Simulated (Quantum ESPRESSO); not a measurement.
Density of states of BeO (P6_3mc, 12 atoms in the cell).

```yaml
crystal:
  lattice:
    - [2.78375, 0.00000, 0.00000]
    - [-1.39187, 2.41079, 0.00000]
    - [0.00000, 0.00000, 13.65972]
  atoms:
    - { symbol: Be, position: [0.00000, 0.00000, 0.00000] }
    - { symbol: Be, position: [0.00000, 0.00000, 0.50000] }
    - { symbol: Be, position: [0.66667, 0.33333, 0.83325] }
    - { symbol: Be, position: [0.33333, 0.66667, 0.33325] }
    - { symbol: Be, position: [0.66667, 0.33333, 0.16650] }
    - { symbol: Be, position: [0.33333, 0.66667, 0.66650] }
    - { symbol: O, position: [0.00000, 0.00000, 0.87460] }
    - { symbol: O, position: [0.00000, 0.00000, 0.37460] }
    - { symbol: O, position: [0.66667, 0.33333, 0.70785] }
    - { symbol: O, position: [0.33333, 0.66667, 0.20785] }
    - { symbol: O, position: [0.66667, 0.33333, 0.04150] }
    - { symbol: O, position: [0.33333, 0.66667, 0.54150] }
```

Computed with PBE, GBRV 1.5 ultrasoft (PBE) pseudopotentials (plane waves; Quantum ESPRESSO).

SCF settings: ecutwfc = 40 Ry; ecutrho = 200 Ry; occupations = smearing; smearing = marzari-vanderbilt; degauss = 0.0036749 Ry; potentials = {Be: be_pbe_v1.4.uspp.F.UPF, O: o_pbe_v1.2.uspp.F.UPF}; K_POINTS = automatic 7 7 2 0 0 0; conv_thr = 1e-09 Ry. Keys of the DOS step: nscf.calculation = nscf; nscf.occupations = tetrahedra_opt; nscf.nbnd = 42; nscf.startingwfc = random; nscf.diago_thr_init = 1e-06; nscf.diagonalization = cg; nscf.K_POINTS = automatic 14 14 4 0 0 0; dos.x.fildos = dos.dat; dos.x.Emin = -15 eV; dos.x.Emax = 30 eV; dos.x.DeltaE = 0.1 eV.

The starting cell was generated: these elements placed on a structure prototype, without a prior relaxation; it need not be a known phase or ordering of this composition. Its lattice was rescaled by a random factor within 2.5 % of one.

Total DOS (both spins), as means of the tabulated values in each energy bin; the zero is the program's Fermi level or highest filled level, and the curve is cut to this window:

(E (eV), states/eV/cell): (-7.80, 0.00); (-7.40, 0.00); (-7.00, 0.00); (-6.60, 0.00); (-6.20, 1.12); (-5.80, 3.25); (-5.40, 6.86); (-5.00, 7.19); (-4.60, 6.02); (-4.20, 3.21); (-3.80, 5.48); (-3.40, 6.77); (-3.00, 10.0); (-2.60, 10.6); (-2.20, 11.4); (-1.80, 11.2); (-1.40, 6.43); (-1.00, 2.91); (-0.60, 0.00); (-0.20, 0.00); (0.20, 0.00); (0.60, 0.00); (1.00, 0.00); (1.40, 0.00); (1.80, 0.00); (2.20, 0.00); (2.60, 0.00); (3.00, 0.00); (3.40, 0.00); (3.80, 0.00); (4.20, 0.00); (4.60, 0.00); (5.00, 0.00); (5.40, 0.00); (5.80, 0.04)

The gap on the DOS step's 14 14 4 mesh is 6.59 eV.
